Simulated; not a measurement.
Consider BeTe in the zinc blende structure (space group F-43m, No. 216; a = 5.657 Å). Axes: x, y, z lie along the cube axes.

Level of theory: DFT with r2SCAN, PAW potentials and a 500 eV plane-wave cutoff, no SOC.

A first run, uniaxial strain ε_yy = −2.26 %, gives secant values C11 ≈ 100 GPa and C12 ≈ 42 GPa from its stress. A second run applies biaxial strain −2.42 %, plane normal [001], relaxed out of plane.

### Question
What does linear elasticity predict for −ε⊥/ε∥ in the second run, and what does the run give?

### Answer
Linear elasticity: 2 C12/C11 ≈ 0.8. The run gives 0.74; any difference comes from nonlinear terms at these strains and numerical noise.

Whether these cells are dynamically stable was not tested.
